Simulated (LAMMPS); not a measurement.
Film growth with the substrate temperature varied; first case: 320 Ge atoms arriving one at a time, 3 ps apart with 0.2 eV each, on 1067 Å² of the (001) face of Si (diamond structure) held at 340 K.

All values are model results, not measurements: classical MD, pair style tersoff, file SiCGe.tersoff (SiCGe.tersoff-Si(D)-Ge), run in LAMMPS.

```json
[
 {"T (K)": "340", "crystalline share": "0.021", "film": "disordered", "roughness": "2.1 Å", "height": "8.2 Å", "below the old surface": "0 of 320"},
 {"T (K)": "670", "crystalline share": "0.014", "film": "disordered", "roughness": "1.6 Å", "height": "7.3 Å", "below the old surface": "1 of 317"},
 {"T (K)": "1010", "crystalline share": "0.15", "film": "disordered", "roughness": "1.2 Å", "height": "7.2 Å", "below the old surface": "3 of 317"}
]
```

Caution: growth rates of MD are many orders above those of real deposition.

Caution: the (001) face starts bulk-cut, without dimer rows.
